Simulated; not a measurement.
## Band gap of GeS (Cmcm, No. 63, 4 atoms in the cell; start mp-12910; a measured phase of this formula has another space group) at several levels of theory

No measured value is used here.

```
level (code)              value (eV)  cell (Å³/atom)
-------------------  ---------------  --------------
LDA                    0.00           18.52
PBEsol+SOC       (withheld)           19.43
HSE06+SOC   0.62 (indirect)           19.43
PBE0        1.21 (indirect)           19.43
```

Question: Complete the blanks.

Answer: 
- PBEsol+SOC, value (eV): 0.20 (indirect)

Computed values are for a static lattice. Levels without +SOC have no spin–orbit coupling; where heavier elements are present it shifts gaps, mostly down, and can invert bands. A gap of zero means that the bands touch or overlap; how far they overlap is not shown.  Values are at the PBE-D3(BJ) cell; LDA at the level's own relaxed cell. Cutoffs and k meshes differ between the levels. The HSE06+SOC and PBE0 gaps are read on an 8×8×6 mesh alone, which can miss the band edges and make them too large; the LDA and PBEsol+SOC gaps are also sampled off their mesh. The program's density-functional and Hartree–Fock values are scalar-relativistic unless marked +SOC, with PAW data made under PBE.

A start named mp-… is a Materials Project structure, which need not be a measured phase.
